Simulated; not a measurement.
An input (plane-wave PAW DFT at the PBE level (420 eV), no spin-orbit coupling):

Input:
```yaml
crystal:
  lattice:
    - [4.4480075063, 0, 0]
    - [0, 4.3875146042, 0]
    - [0, 0, 4.4480075063]
  atoms:
    - { symbol: Fe, position: [0.1361803368, 0.1361803368, 0.1361803368] }
    - { symbol: Fe, position: [0.6361803368, 0.3638196632, 0.8638196632] }
    - { symbol: Fe, position: [0.8638196632, 0.6361803368, 0.3638196632] }
    - { symbol: Fe, position: [0.3638196632, 0.8638196632, 0.6361803368] }
    - { symbol: Si, position: [0.8409100904, 0.8409100904, 0.8409100904] }
    - { symbol: Si, position: [0.3409100904, 0.6590899096, 0.1590899096] }
    - { symbol: Si, position: [0.1590899096, 0.3409100904, 0.6590899096] }
    - { symbol: Si, position: [0.6590899096, 0.1590899096, 0.3409100904] }
basis: { ecutwfc: 420, ecutrho_ratio: 4, xc_grid: 2, fft_grid_basis: typed }
kpoints: { mp_grid: { grid: [11, 11, 11] } }
hamiltonian:
  xc: pbe
  dispersion: none
  pseudopotentials: { kind: paw }
scf: { occupations: { method: fermi_dirac, width: 0.05 }, convergence: { dr2_threshold: 0.0000000008 } }
relax: { f_tol: 0.005, max_steps: 50 }
output: { forces: true, stress: true }
checkpoint: { write: state.ck, write_every: 1000 }
```

Which symmetry and how many k-points will the program report, and about how many plane waves at Γ?

Space group P212121 (ITA 19) with 4 operations, k-points 216 of 1331, and 1727 plane waves at Γ.

And the final pressure?

3.13 GPa (compression positive).

The cells carry an imposed strain or load. Whether these cells are dynamically stable was not tested. All final runs are without spin polarisation. The cell was made from FeSi (space group P2_13, No. 198; non-magnetic) by this change: uniaxial strain ε_yy = −1.36 %.
